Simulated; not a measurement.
# Element substitutions in W

The reference is W in the bcc (W type) structure (space group Im-3m, No. 229).

```
CELL_PARAMETERS angstrom
     -1.57724     1.57724     1.57724
      1.57724    -1.57724     1.57724
      1.57724     1.57724    -1.57724
ATOMIC_POSITIONS crystal
  W  0.00000 0.00000 0.00000
```

Each row replaces one element on all its sites; cell and atoms are relaxed.

The values are results of PBEsol (plane waves to 420 eV, PAW, without spin-orbit coupling), earlier PAW set, not measurements.

| change | shortest interatomic distance | density |
|---|---|---|
| base | 5.162 bohr | 19.45 g/cm³ |
| W → B | 3.759 bohr | 2.96 g/cm³ |
| W → Bi | 6.412 bohr | 11.54 g/cm³ |
| W → Mo | 5.122 bohr | 10.39 g/cm³ |
| W → Cr | 4.606 bohr | 7.75 g/cm³ |

No phonon test of stability was made. As relaxed here, B is a hypothetical phase, not in the database extracts checked. For Bi in this form, whether it has been made was not checked. Starting moments died away, wholly or in part, for W → Cr; another magnetic solution may exist. The final runs are not spin-polarised. Real Cr is antiferromagnetic at low temperature and ambient pressure, an order that this cell doesn't hold. This is not the structure that Bi has at room temperature and ambient pressure.

The program is a first-principles code.
